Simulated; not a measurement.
**Co2P, response to strain**

Start from Co2P (space group Pnma, No. 62; a = 5.415 Å, b = 3.470 Å, c = 6.527 Å; non-magnetic). Axes: x, y, z lie along a, b, c of the conventional cell.

Strains are applied to the cell and any free atomic positions relax; under biaxial strain the out-of-plane vector relaxes too; under stress the whole cell relaxes.

Calculations: PBEsol/PAW, no spin-orbit coupling.

Notes on the quantities. pressure: mean of the normal stresses, compression positive; energy relative to the base: free energy F.

| case | pressure | energy relative to the base | space group | shortest interatomic distance |
|---|---|---|---|---|
| base | 0.0 GPa | 0 meV/atom | Pnma (No. 62) | 2.125 Å |
| biaxial strain +4.32 %, plane normal [001] | -9.0 GPa | – | Pnma (No. 62) | ? |
| uniaxial strain ε_xx = +0.48 % | -1.1 GPa | +0.2 meV/atom | Pnma (No. 62) | 2.126 Å |
| tensor shear ε_xz = −0.43 % | 0.0 GPa | +0.2 meV/atom | P2_1/m (No. 11) | ? |
| uniaxial stress, 5 GPa tension along x | – | +4.2 meV/atom | Pnma (No. 62) | 2.117 Å |

Question: Complete the table.

Answer: 
- biaxial strain +4.32 %, plane normal [001], shortest interatomic distance: 2.110 Å
- tensor shear ε_xz = −0.43 %, shortest interatomic distance: 2.119 Å

Without a gap, meshes like the base's 7×11×6 leave anisotropic stresses uncertain by several tenths of a GPa, and small strain energies with them. Beyond what the load breaks, stability against distortions was not tested. Starting moments died away, wholly or in part, for the base; another magnetic solution may exist. All final runs are without spin polarisation.
